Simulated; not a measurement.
A hypothetical SiO₂ structure (C2/c, No. 15) was calculated with PBEsol (plane waves, PAW). It isn't coesite, which has the same space group: half of its Si atoms have three O neighbours and half have five, where coesite's all have four.

Input file:

Input:
```yaml
crystal:
  lattice:
    - [6.4378371002, 3.6695024942, 0.5110212025]
    - [6.4378371002, -3.6695024942, -0.5110212025]
    - [0.0, -4.4988738365, -6.5680562971]
  atoms:
    - { symbol: Si, position: [0.0609058142, 0.6611107476, 0.1181745422] }
    - { symbol: Si, position: [0.6611107476, 0.0609058142, 0.3818254578] }
    - { symbol: Si, position: [0.9390941858, 0.3388892524, 0.8818254578] }
    - { symbol: Si, position: [0.3388892524, 0.9390941858, 0.6181745422] }
    - { symbol: Si, position: [0.2051607876, 0.6108141734, 0.5710705851] }
    - { symbol: Si, position: [0.6108141734, 0.2051607876, 0.9289294149] }
    - { symbol: Si, position: [0.7948392124, 0.3891858266, 0.4289294149] }
    - { symbol: Si, position: [0.3891858266, 0.7948392124, 0.0710705851] }
    - { symbol: O, position: [0.0, 0.5, 0.0] }
    - { symbol: O, position: [0.5, 0.0, 0.5] }
    - { symbol: O, position: [0.3182648721, 0.3182648721, 0.25] }
    - { symbol: O, position: [0.6817351279, 0.6817351279, 0.75] }
    - { symbol: O, position: [0.74267378, 0.9402844172, 0.9410926821] }
    - { symbol: O, position: [0.9402844172, 0.74267378, 0.5589073179] }
    - { symbol: O, position: [0.25732622, 0.0597155828, 0.0589073179] }
    - { symbol: O, position: [0.0597155828, 0.25732622, 0.4410926821] }
    - { symbol: O, position: [0.1486978563, 0.5985047035, 0.3622605768] }
    - { symbol: O, position: [0.5985047035, 0.1486978563, 0.1377394232] }
    - { symbol: O, position: [0.8513021437, 0.4014952965, 0.6377394232] }
    - { symbol: O, position: [0.4014952965, 0.8513021437, 0.8622605768] }
    - { symbol: O, position: [0.7457223239, 0.1914583258, 0.4735321114] }
    - { symbol: O, position: [0.1914583258, 0.7457223239, 0.0264678886] }
    - { symbol: O, position: [0.2542776761, 0.8085416742, 0.5264678886] }
    - { symbol: O, position: [0.8085416742, 0.2542776761, 0.9735321114] }
basis:
  ecutwfc: 520
  ecutrho_ratio: 4
  xc_grid: 2
kpoints:
  mp_grid: { grid: [10, 10, 10] }
hamiltonian:
  xc: pbesol
  dispersion: none
  pseudopotentials: { kind: paw }
scf:
  occupations: { method: fermi_dirac, width: 0.05 }
  convergence: { dr2_threshold: 0.0000000024 }
output:
  forces: true
  stress: true
  eigenvalues: true
```

Excerpt of the program's output:

```
Crystal: 24 atoms, lattice volume = 280.722 Å³
Basis set: ecut = 520 eV, 7585 PW (Γ), exchange–correlation on 120×120×120 points (8 copies of the dense FFT grid, shifted against one another)
Bands: 88, of which v1, the nominal top of the filled ones, is band 64 counted from 1 (63 counted from 0)
Symmetry: 4 space group operations
Space group: C2/c (ITA 15), of the structure as read, at distance tolerance 6.5e-5 Å
k-points: 282 of 1000
Functional: x = pbesol(κ = 0.804, μ = 0.12345679012345678), c = pbesol(β = 0.046)
SCF iter   1: F=—  HF=-13956.876246 eV  |F-HF|=—  |Δ(HF+E_count)|=         —  Δρ=2.00e-2  dr2=1.40e0
SCF iter   2: F=—  HF=-13956.474481 eV  |F-HF|=—  |Δ(HF+E_count)|=   4.02e-1  Δρ=6.38e-3  dr2=1.31e-1
  ...
SCF iter  11: F=—  HF=-13956.422347 eV  |F-HF|=—  |Δ(HF+E_count)|=   3.78e-8  Δρ=1.59e-6  dr2=4.94e-9
SCF iter  12: F=-13956.422347 eV  HF=-13956.422347 eV  |F-HF|=5.60e-10  |Δ(HF+E_count)|=   3.34e-9  Δρ=3.95e-7  dr2=5.41e-10
SCF 1 converged in 12 iterations: F = -13956.422347 eV  dr2 = 5.41e-10
SCF converged after 12 iterations
Free energy (F): -13956.422347 eV
  ...
--- Forces (eV/Å), atoms counted from 1 ---
  atom   1  Si     0.00039547    -0.00166696     0.00031836
  atom   2  Si     0.00039547     0.00166696    -0.00031836
  atom   3  Si    -0.00039547     0.00166696    -0.00031836
  atom   4  Si    -0.00039547    -0.00166696     0.00031836
  atom   5  Si    -0.00068016     0.00008982    -0.00165396
  atom   6  Si    -0.00068016    -0.00008982     0.00165396
  atom   7  Si     0.00068016    -0.00008982     0.00165396
  atom   8  Si     0.00068016     0.00008982    -0.00165396
  atom   9  O      0.00000000     0.00000000     0.00000000
  atom  10  O      0.00000000     0.00000000    -0.00000000
  atom  11  O      0.00156972     0.00000000     0.00000000
  atom  12  O     -0.00156972     0.00000000     0.00000000
  atom  13  O      0.00072884     0.00030427    -0.00118619
  atom  14  O      0.00072884    -0.00030427     0.00118619
  atom  15  O     -0.00072884    -0.00030427     0.00118619
  atom  16  O     -0.00072884     0.00030427    -0.00118619
  atom  17  O     -0.00047028     0.00088800     0.00079546
  atom  18  O     -0.00047028    -0.00088800    -0.00079546
  atom  19  O      0.00047028    -0.00088800    -0.00079546
  atom  20  O      0.00047028     0.00088800     0.00079546
  atom  21  O     -0.00063066    -0.00008909    -0.00044454
  atom  22  O     -0.00063066     0.00008909     0.00044454
  atom  23  O      0.00063066     0.00008909     0.00044454
  atom  24  O      0.00063066    -0.00008909    -0.00044454
--- Stress (GPa, compression-positive) ---
       -0.001842       0.000000       0.000000
        0.000000      -0.000351       0.003373
        0.000000       0.003374      -0.008695
  P = ⅓ Tr σ = -0.0036 GPa (-0.036 kbar)
```

The PAW data were made under PBE.
